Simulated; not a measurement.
Most stable of the computed structures of the (331) surface of diamond against the chemical potentials. Δμ(H) counts from half an H2 molecule at 0 K. Candidates: H on every dangling bond; H on 5 of 6 dangling bonds, none on a one-bond C at depth 0.2 Å [spin, 1.0 μB a cell]; one H, on a one-bond C at depth 0.0 Å (1 C–C bonds broke) [spin, 1.0 μB a cell]; one H, on a one-bond C at depth 0.8 Å [spin, 1.0 μB a cell]; no caps (2 C–C bonds broke) [spin, 1.3 μB a cell]; H on 5 of 6 dangling bonds, none on a one-bond C at depth 0.8 Å [spin, 1.0 μB a cell]; one H, on a one-bond C at depth 0.2 Å [spin, 3.0 μB a cell]; H on 5 of 6 dangling bonds, none on a one-bond C at depth 0.0 Å [spin, 1.0 μB a cell]. Reservoirs: C: graphite. These are constructed structures in small cells; real faces may alloy, dewet or reconstruct in larger ones, and not all known structures of the face are among them. Slabs of about 10 Å with all that they carry, Fermi-Dirac smearing of 0.025 eV. Bottom of the slabs: built like the top, H on every dangling bond, free. Relaxed from the named starts with such symmetry as they have, on meshes of like density; energies extrapolated to zero smearing; no spin-orbit coupling, no U. Spin-polarised runs, if any, are marked in brackets, and their order is one that fits the cell; the others ran without spin.

Calculation: PBE (plane waves to 420 eV, PAW).

```csv
Δμ(H) (eV),lowest structure
-2.0,no caps
-1.5,?
-1.0,H on every dangling bond
-0.5,?
0.0,?
```

**Question.** Some entries are withheld; supply them.

**Answer.** 
- -1.5, lowest structure: H on every dangling bond
- -0.5, lowest structure: H on every dangling bond
- 0.0, lowest structure: H on every dangling bond
